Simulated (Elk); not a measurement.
# Converging the basis cutoff: Bi (R-3m, 2 atoms in the cell)

```yaml
crystal:
  lattice:
    - [4.14499, -2.26363, 0.00000]
    - [4.14499, 2.26363, 0.00000]
    - [2.90880, 0.00000, 3.72073]
  atoms:
    - { symbol: Bi, position: [0.23824, 0.23824, 0.23824] }
    - { symbol: Bi, position: [0.76600, 0.76600, 0.76600] }
```

Level of theory: PBEsol, all-electron FP-LAPW, Elk's shipped species files, APW+lo basis with extra local orbitals (Elk).

Base settings: xctype = 22; rgkmax = 8; stype = 3; swidth = 0.00367493 Ha; ngridk = 3 3 3; gmaxvr = 16 1/bohr; nxlo = 2; lorbcnd = true; rmtscf = 0.98; lmaxi = 3.

The second cell is the first with its lattice scaled by 0.98.

The mesh stays at the base's, so the ladder's end is converged at best in this setting alone. Bismuth is a semimetal: the gap on the mesh is an artefact of the coarse 3 × 3 × 3 mesh, which misses the points where the bands overlap in energy, and is no band gap of the crystal.

Only quantities that move along the ladder and can be compared are tabulated.

The starting cell has typed, rounded lattice constants, without a prior relaxation at this level. Its lattice was rescaled by up to half a per cent. One atom was moved a little off its site on purpose. Spin-orbit coupling is off. Values depend on the basis (sphere radii, cutoffs, local orbitals), which need not be converged.

| rgkmax | free energy less the last step's (meV/atom) | energy of the compressed cell less the first (meV/atom) | gap on the mesh (eV) |
|---|---|---|---|
| 4.73 | 3424.64 | 173.55 | 1.294 |
| 5.06 | 2585.22 | -89.42 | 1.323 |
| 5.37 | 1943.56 | -106.22 | 1.320 |
| 5.66 | 1368.77 | 20.14 | 1.315 |
| 5.93 | 1030.14 | 29.86 | 1.305 |
| 6.2 | 767.06 | 3.67 | 1.300 |
| 6.69 | 430.68 | 16.99 | 1.298 |
| 7.16 | 226.80 | 23.85 | 1.296 |
| 7.59 | 134.07 | 14.16 | 1.295 |
| 8 | 73.36 | 15.89 | 1.293 |
| 8.39 | 42.92 | 13.76 | 1.292 |
| 8.76 | 22.84 | 16.90 | 1.292 |
| 9.3 | 8.85 | 17.60 | 1.292 |
| 9.8 | 3.13 | 17.79 | 1.291 |
| 10.58 | 0.00 | 17.92 | 1.291 |

Coarsest rgkmax that holds the gap on the mesh within 0.01 eV of the last step, with all finer ones: 6.2; the step before is off by 0.014 eV.

Coarsest rgkmax that holds the free energy within 5 meV/atom: not settled: the last two steps still differ by 3.1 meV/atom, over half the tolerance, so the ladder does not show it.

State of the energy of the compressed cell less the first at the end of the ladder: still drifting one way, by 0.32 meV/atom over the last two steps, so the last step is no safe reference.
